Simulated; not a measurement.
# By hand: formation energy of GaP (wurtzite, P6₃mc) from the elements

We look at the formation energy of GaP (wurtzite, P6₃mc) from the elements. Reaction: P (black phosphorus) + Ga (Cmce) → GaP (wurtzite). A negative value means that the right-hand side lies lower. The value is per atom of the solid.

GaP (wurtzite, P6₃mc), 4 atoms in the cell; this is a cell whose start was taken from, or built on, an entry of a structure database, and that this text hasn't matched to a measured one. Conventional cell: a = b = 3.838 Å, c = 6.331 Å, α = β = 90.00°, γ = 120.00°.

The program with PAW potentials; structures come from PBE+D3(BJ) relaxations, nuclei static, no net charge. The program runs with its PAW set soft_1. Other levels take these structures. The lattices are those relaxed with PBE+D3(BJ), so at other levels the solids can be strained. Space groups of crystals are read within 0.01 Å.

Total energies of the cells in eV, at zero smearing width. They compare only within one column; the weights balance every element.

| cell | atoms | weight | r2SCAN+D4 |
|---|---|---|---|
| GaP (wurtzite) | 4 | +2 | -9101.52830 |
| P (black phosphorus) | 4 | −1 | -3037.11396 |
| Ga (Cmce) | 4 | −1 | -15161.70385 |

r2SCAN+D4: 2 × (-9101.52830) − (-3037.11396) − (-15161.70385) = -4.239 eV; dividing by 8 atoms gives -0.53 eV/atom.

What follows from the r2SCAN+D4 value: A formula unit of GaP has 2 atoms, so it forms with -0.5298 × 2 = -1.060 eV, or -102.3 kJ/mol at 96.485 kJ/mol per eV.
